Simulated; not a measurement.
## TiSe2 (1×1) on GaS (1×1), started at parallel, shifted by (1/3,2/3) (TiSe2 octahedral (1T); facing atoms over hollows or bridges; layers strained to one cell)

These are PBE+D3(BJ) (plane waves to 420 eV, PAW) values and carry that method's errors. No spin–orbit coupling; the runs are not spin-polarised. Its k-point mesh 15×15×1, Fermi–Dirac width 0.05 eV. A dipole correction is on.

The gap between facing atomic planes comes out as 2.93 Å and the step of the vacuum level across the stack (top less bottom) is +0.18 eV. The in-plane strain of TiSe2 against the same sheet relaxed alone comes out as +3.1 %, the interaction energy of the frozen layers is -23.3 meV/Å² and the interaction energy without the D3 term at this geometry is +4.9 meV/Å². The work functions of the lower and upper faces comes out as 5.26 and 5.44 eV and the electron and hole barriers of GaS, by shifting the isolated sheet's edges rigidly with the potential inside it comes out as 1.52 and 1.01 eV. The work function of the TiSe2 layer alone, frozen as in the stack and taken on the side that faces GaS there, comes out as 5.37 eV and the electron barrier by the Schottky–Mott rule, from the layers frozen as in the stack comes out as 1.65 eV.

```yaml
crystal:
  lattice:
    - [3.59134, 0.00000, 0.00000]
    - [-1.79567, 3.11019, 0.00000]
    - [0.00000, 0.00000, 28.84000]
  atoms:
    - { symbol: S, position: [0.66667, 0.33333, 0.31551] }
    - { symbol: Ga, position: [0.33333, 0.66667, 0.35337] }
    - { symbol: Ga, position: [0.33333, 0.66667, 0.43830] }
    - { symbol: S, position: [0.66667, 0.33333, 0.47597] }
    - { symbol: Se, position: [0.00000, 0.00000, 0.57741] }
    - { symbol: Ti, position: [0.33333, 0.66667, 0.62962] }
    - { symbol: Se, position: [0.66667, 0.33333, 0.68244] }
```
